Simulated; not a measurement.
By hand: formation energy of Li3Al13O (Fmm2) from the elements

We look at the formation energy of Li3Al13O (Fmm2) from the elements. Reaction: 3 Li (bcc) + 13 Al (fcc) + 1/2 O2 (gas) → Li3Al13O (Fmm2). Negative: the products are lower in energy. The value is per atom of the solid.

Li3Al13O (Fmm2), 17 atoms in the cell; this is a structure built by hand that this text hasn't matched to a measured one. Conventional cell: a = 7.648 Å, b = 11.649 Å, c = 13.401 Å, α = β = γ = 90.00°.

The program with PAW potentials; structures come from PBE+D3(BJ) relaxations, nuclei static, no net charge. The program runs with its default PAW set. Larger cells are relaxed on a coarser mesh till forces fall under 0.03 eV/Å, which some starts already meet.

Total energies of the cells in eV, at zero smearing width. They compare only within one column; the weights balance every element.

| cell | atoms | weight | PBE+D3(BJ) |
|---|---|---|---|
| Li3Al13O (Fmm2) | 17 | +2 | -8172.06881 |
| Li (bcc) | 1 | −6 | -204.86466 |
| Al (fcc) | 1 | −26 | -537.84798 |
| O2 (gas) | 2 | −1 | -1129.94420 |

PBE+D3(BJ): 2 × (-8172.06881) − 6 × (-204.86466) − 26 × (-537.84798) − (-1129.94420) = -0.958 eV; dividing by 34 atoms gives -0.03 eV/atom.

What follows from the PBE+D3(BJ) value: A formula unit of Li3Al13O has 17 atoms, so it forms with -0.0282 × 17 = -0.479 eV, or -46.2 kJ/mol at 96.485 kJ/mol per eV.
